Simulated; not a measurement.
# Response to strain in Ba

The parent structure is Ba in the bcc (W type) structure (space group Im-3m, No. 229; relaxed with 0.1 eV smearing).

```xyz
1
Lattice="-2.4409 2.4409 2.4409 2.4409 -2.4409 2.4409 2.4409 2.4409 -2.4409" Properties=species:S:1:pos:R:3 pbc="T T T"
Ba     0.0000     0.0000     0.0000
```

Cartesian axes are those of the cell as printed.

Strains are applied to the cell and any free atomic positions relax.

Level of theory: Kohn–Sham DFT with the PBEsol functional, run with PAW and 420 eV plane waves, without spin-orbit coupling.

Notes on the quantities. pressure: mean of the normal stresses, compression positive; energy relative to the base: free energy F.

```
case                            pressure  energy relative to the base  shortest interatomic distance
------------------------------  --------  ---------------------------  -----------------------------
base                             0.0 GPa                   0 meV/atom                        4.228 Å
uniaxial strain ε_zz = −2.50 %   0.2 GPa                +1.6 meV/atom                        4.193 Å
uniaxial strain ε_zz = −2.00 %   0.2 GPa                +1.0 meV/atom                        4.200 Å
uniaxial strain ε_zz = −1.50 %   0.1 GPa                +0.6 meV/atom                        4.207 Å
uniaxial strain ε_zz = −0.50 %   0.1 GPa                +0.1 meV/atom                        4.221 Å
uniaxial strain ε_zz = +0.50 %   0.0 GPa                 0.0 meV/atom                        4.235 Å
uniaxial strain ε_zz = +1.00 %  -0.1 GPa                +0.2 meV/atom                        4.242 Å
uniaxial strain ε_zz = +1.50 %  -0.1 GPa                +0.5 meV/atom                        4.249 Å
uniaxial strain ε_zz = +2.00 %  -0.2 GPa                +0.8 meV/atom                        4.256 Å
uniaxial strain ε_zz = +3.00 %  -0.2 GPa                +1.8 meV/atom                        4.271 Å
```

No phonon test of stability was made.
